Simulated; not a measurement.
The reference is Sn in the diamond structure (space group Fd-3m, No. 227; a = 6.655 Å).

Method: PBE (plane waves to 420 eV, PAW, without spin-orbit coupling).

Before the change:

```
Item                  Result
-------------------  -------
Gap character         absent
Lattice parameter a  6.655 Å
```

One thing is altered: a hydrostatic pressure of 15 GPa.

Question: Estimate the effect on the gap character and lattice parameter a.

Answer: The gap character changes from absent to indirect, Γ → L; the lattice parameter a shrinks by 0.504 Å, from 6.655 Å to 6.151 Å.

Load acts through the strain it causes; cell and atoms are relaxed under it. Stability against distortions was not tested. Diamond-structure (grey) tin turns to the denser white tin already near ambient pressure, so the compressed cell is hypothetical, far past the real transition. Spin-orbit coupling, left out here, raises the valence-band top of tin and would narrow or even close the small gap found under pressure.

The program is a first-principles code.
